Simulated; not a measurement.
Substrate model: alpha-Al2O3(0001), fully hydroxylated, (sqrt3 x sqrt3)R30 cell, 3 oxygen layers, lowest OH layer fixed; cell 8.3 x 8.3 Å at 120°; about 4 Å thick over the host's atoms, 18 atoms held. Calculation: PBE-D3(BJ) (plane waves to 420 eV, PAW). Sampling: 1x1x1 k points. The slab states were run without spin polarisation. Slab thickness, cell and mesh are as stated and are not converged limits. Energies are static: no zero-point or thermal part. Each state was relaxed from one prepared geometry.

End state of this step: SiF4 exchanges a ligand with a surface O-H group and HF forms. Atoms near the product:

```
atom     x (Å)  y (Å)  z (Å)
------  ------  -----  -----
O(2)    -4.107  6.964  6.188
O(5)    -1.581  8.333  6.155
O(6)    -1.585  5.410  6.161
O(8)     0.692  6.950  6.227
H(48)    0.781  9.393  7.090
H(50)   -3.133  6.987  6.223
H(51)   -1.696  6.470  8.714
H(53)   -1.465  8.394  7.113
H(54)   -1.450  4.876  6.957
H(56)    0.249  7.011  7.090
Si(a0)  -3.902  4.165  7.949
F(a1)   -3.813  2.717  8.575
F(a2)   -5.215  4.820  8.594
F(a3)   -2.688  4.973  8.656
F(a4)   -1.024  7.136  8.746
```

Task: What energy does it take to move HF into the gas, one a cell, with the surface relaxed behind it, and what are its closest contacts before it leaves?

Result: 0.44 eV. Its closest contacts to the rest of the cell: H(51)...F(a3) 1.80 Å, F(a4)...H(56) 2.09 Å, F(a4)...H(53) 2.11 Å.
